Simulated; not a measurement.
The reference is ZnS in the zinc blende structure (space group F-43m, No. 216; a = 5.357 Å). Axes: x, y, z lie along the cube axes.

Structures relaxed with DFT with PBEsol, PAW potentials and a 420 eV plane-wave cutoff, without spin-orbit coupling, earlier PAW set.

Base:

Simulated powder pattern, Mo Kα, λ = 0.71073 Å (kinematic, ideal powder, no thermal factors, no anomalous dispersion; the 8 strongest lines at most, above 2 %, up to 2θ = 40°):

```tsv
2θ (°)	I/Imax (%)	hkl
13.20	100	(111)
15.25	12	(200)
21.63	67	(220)
25.42	48	(311)
30.78	11	(400)
33.62	19	(331)
34.52	4.2	(420)
37.93	22	(422)
```

Modification: tensile biaxial strain of 3.05 % in the plane normal to [001], as in epitaxy on a mismatched substrate; the out-of-plane cell vector and the atoms relax.

Where do the lines fall after the change?


Simulated powder pattern, Mo Kα, λ = 0.71073 Å (kinematic, ideal powder, no thermal factors, no anomalous dispersion; the 8 strongest lines at most, above 2 %, up to 2θ = 40°):

| 2θ (°) | d (Å) | I/Imax (%) | hkl |
|---|---|---|---|
| 13.12 | 3.112 | 100 | (111) |
| 14.79 | 2.760 | 8.6 | (200) |
| 20.98 | 1.952 | 24 | (202) |
| 21.75 | 1.884 | 44 | (220) |
| 24.82 | 1.653 | 34 | (311) |
| 26.13 | 1.572 | 14 | (131) |
| 33.74 | 1.224 | 12 | (331) |
| 37.23 | 1.113 | 15 | (422) |

The indices refer to the base's conventional cell; one index is shown for lines that coincide. The space group is now I-4m2 (No. 119).

No phonon test of stability was made.
